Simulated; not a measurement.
## Carrier properties of BeS under load (space group Imm2)

Consider the following.

```xyz
2
Lattice="-0.0068 2.4276 2.4394 2.4276 -0.0068 2.4394 2.4207 2.4207 0.0000" Properties=species:S:1:pos:R:3 pbc="T T T"
Be     0.0000     0.0000     0.0014
S      3.6311     3.6311     3.6578
```

Method: r2SCAN with spin-orbit coupling, rigid bands (plane waves, PAW). Condition of this run: uniaxial stress along [110] of 1 GPa (compression positive) (the target of the relaxation). How the cell was made: cell and atoms relaxed with r2SCAN, then loaded as said.

* **band gap**: 3.52 eV
* **electron conductivity mass (300 K, dilute)**: 0.41 (x), 0.41 (y), 0.32 (z) mₑ
* **hole conductivity mass (300 K, dilute)**: 0.73 (x), 0.73 (y), 0.79 (z) mₑ (from the diagonal of the conductivity tensor along the cube axes; the stress also gives holes a large xy term, so they conduct much better along [110] than along [1-10])
* **effective density of states N_c (300 K)**: 1.5e19 cm⁻³
* **effective density of states N_v (300 K)**: 2.7e19 cm⁻³
* **density-of-states mass, electrons**: 0.70 mₑ
* **density-of-states mass, holes**: 1.05 mₑ
* **Seebeck coefficient, n-type 1e19 cm⁻³, 300 K**: -267 μV/K
* **best n-type power factor at 300 K for τ = 10 fs (best of x, y and z; densities from 1e16 to 1e21 cm⁻³ tried, whether or not they can be reached)**: 8.3 μW/(cm·K²) at 1e20 cm⁻³
* **Seebeck coefficient, p-type 1e19 cm⁻³, 300 K**: 359 μV/K
* **best p-type power factor at 300 K for τ = 10 fs (best of x, y and z, [110] not tried; densities from 1e16 to 1e21 cm⁻³ tried, whether or not they can be reached)**: 16.5 μW/(cm·K²) at 3e20 cm⁻³

Rigid bands; masses and Seebeck coefficients take one relaxation time τ for all states and one kind of carrier; polarons and phonon drag are left out.
